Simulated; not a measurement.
```xyz
32
Lattice="1.3800 -7.1284 -4.3766 -1.3758 7.1168 -4.3553 6.9028 2.3828 4.3659" Properties=species:S:1:pos:R:3 pbc="T T T"
Ru     1.4314    -0.7800    -3.2708
Ru     0.0722     1.5422    -3.2977
Ru     1.4124    -5.5654    -3.2677
Ru     2.7455     6.3014    -3.2708
Ru     2.7643     1.5849    -3.2773
Ru     2.7158     1.5875     1.0871
Ru     1.4068     3.9636    -3.2645
Ru     2.7690    -3.1491    -3.2882
Ru     0.0253     6.3417    -3.2955
Ru     6.8808    -0.8373     1.1079
Ta     5.4689     1.5776     1.0999
Ru     4.1046     3.9624    -3.2370
Ru     4.0784     3.9332     1.0726
Ru     4.1226    -0.7871    -3.2662
Ta     5.5366     6.2250     1.0003
Ru     5.5303     1.5692    -3.2559
Ru     2.7609    -1.5885    -1.0914
Ru     1.4027     0.7834    -1.1025
Ru     1.4039     0.8117    -5.4532
Ru     4.1128     5.5618    -1.1010
Ru     4.0938     0.7763    -1.0979
Ru     4.1242     0.7714    -5.4285
Ru     2.7563     3.1454    -1.0805
Ru     4.1185    -3.9673    -1.1042
Ru     2.8095    -1.5912    -5.4557
Ru     0.0449     3.1508    -5.4871
Ru     6.8977     0.8098     3.2531
Ru     5.5472     3.2164    -1.1107
Ta     6.8914    -3.8459    -1.0030
Ru     5.4530    -1.5458    -1.0710
Ru     1.4469    -3.9369    -5.4413
Ta     6.9591     0.8015    -1.1026
```

Calculation: PBE (plane waves to 420 eV, PAW). Spin–orbit coupling is left out; the runs are not spin-polarised. Its k-point mesh 5×5×5, Fermi–Dirac width 0.05 eV.

Q: Give the composition and order of this alloy cell, and its volume and bond lengths.

A: A 32-atom cell of (Ru,Ta) started in the hexagonal close-packed structure, site fractions Ru 0.875, Ta 0.125, short-range order 0.00 among the nearest mixed sites of the first mixed sublattice (0 is random, a negative value favours unlike neighbours), space group P-1 at the end.
volume per atom: 14.31 Å³
Ru–Ru bonds (within 1.22 times the sum of covalent radii): 2.717 Å on average, from 2.637 to 2.897 (147)
Ru–Ta bonds: 2.623 Å at the shortest
Ta–Ta bonds: 2.770 Å at the shortest
